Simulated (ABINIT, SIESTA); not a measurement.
An ABINIT input for a self-consistent single point of Be (P-1, 2 atoms in the cell) (DFT, PBE, plane waves, PAW (JTH v2.0 PBE PAW)):

```
# Be, JTH v2.0 PBE PAW
pp_dirpath "./"
pseudos "Be.GGA_PBE-JTH.xml"
acell 2.2647800000 2.2647799879 3.5741000000 Angstrom
rprim
         1.0000000000    0.0000000000    0.0000000000
        -0.5000000027    0.8660254022    0.0000000000
         0.0000000000    0.0000000000    1.0000000000
natom 2
ntypat 1
znucl 4
typat 1 1
xred
         0.3327900000    0.6698070000    0.7503390000
         0.6672100000    0.3301930000    0.2496610000
ecut 544 eV
pawecutdg 1088 eV
pawxcdev 0
occopt 7
tsmear 0.272 eV
nband 9
kptopt 1
ngkpt 13 13 8
nshiftk 1
shiftk 0 0 0
nstep 50
tolvrs 1.0e-12
prtwf 0
prtden 0
enunit 1
```

Task: Give the SIESTA input for the same structure, mesh, smearing and functional.

Result: This is the input that was run; spellings and numerical settings could be chosen otherwise.

```
# files in the folder: Be.psml (PseudoDojo PBE standard)
SystemName  Be
SystemLabel be

NumberOfAtoms                2
NumberOfSpecies              1
%block ChemicalSpeciesLabel
  1 4 Be
%endblock ChemicalSpeciesLabel
LatticeConstant              2.264780 Ang
%block LatticeVectors
     1.000000000    0.000000000    0.000000000
    -0.500000000    0.866025398    0.000000000
     0.000000000    0.000000000    1.578122378
%endblock LatticeVectors
AtomicCoordinatesFormat      ScaledCartesian
%block AtomicCoordinatesAndAtomicSpecies
    -0.002113500    0.580069873    1.184126767  1
     0.502113500    0.285955524    0.393995611  1
%endblock AtomicCoordinatesAndAtomicSpecies

XC.functional                GGA
XC.authors                   PBE
PAO.BasisSize                DZP
PAO.EnergyShift              0.005 Ry
PAO.Polarization.NonPerturbative true
MeshCutoff                   300 Ry
%block kgrid.MonkhorstPack
   13   0   0  0.0
    0  13   0  0.0
    0   0   8  0.0
%endblock kgrid.MonkhorstPack
OccupationFunction           MP
OccupationMPOrder            0
ElectronicTemperature        0.272 eV

MaxSCFIterations             150
SCF.Mixer.Method             Pulay
SCF.Mixer.Weight             0.1
SCF.Mixer.History            8
SCF.DM.Tolerance             1.0E-04
Diag.ParallelOverK           true
WriteForces                  true
```

Basis, cutoffs, solver keys and any potentials are the target program's own. This input uses DFT, GGA PBE, numerical atomic orbitals DZP, PseudoDojo PBE standard norm-conserving potentials (rewritten from UPF to PSML).

The starting cell comes from a database of computed structures (which also holds hypothetical and non-ambient phases and stackings), without a prior relaxation at this level. Its atoms were displaced at random from the sites of space group no. 194.
